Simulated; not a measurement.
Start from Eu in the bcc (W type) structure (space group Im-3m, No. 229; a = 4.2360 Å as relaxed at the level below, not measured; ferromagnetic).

Calculations: PBEsol (plane waves to 420 eV, PAW, without spin-orbit coupling). The cell was relaxed anew after the change.

One change was made to it. Results:

| quantity | base | after |
|---|---|---|
| density | 6.64 g/cm³ | 3.92 g/cm³ |
| band gap | zero | zero |

Question: Which change produced these results?
(A) Eu → Be
(B) Eu → Y
(C) Eu → Ba
(D) Eu → Zn

Answer: C, Eu → Ba. For comparison, the density in the other runs: Eu → Y gives 4.71 g/cm³; Eu → Be gives 1.93 g/cm³; Eu → Zn gives 7.60 g/cm³.

The magnetic state is the one reached from the starting moments; the real material's order can differ, and small cells can't hold many antiferromagnetic ones. The state of the 4f shell was not checked for lower solutions. No phonon test of stability was made. Y takes the bcc form only at high temperature; at room temperature it is hcp. For Be and Zn in this form, whether it has been made was not checked. Spin-polarised in the final run: base; the other runs are not. Y has a high density of states at the Fermi level and may be magnetic at this level. This is not the structure that Be has at room temperature and ambient pressure. This is not the structure that Zn has at room temperature and ambient pressure.

The program is an electronic-structure code.
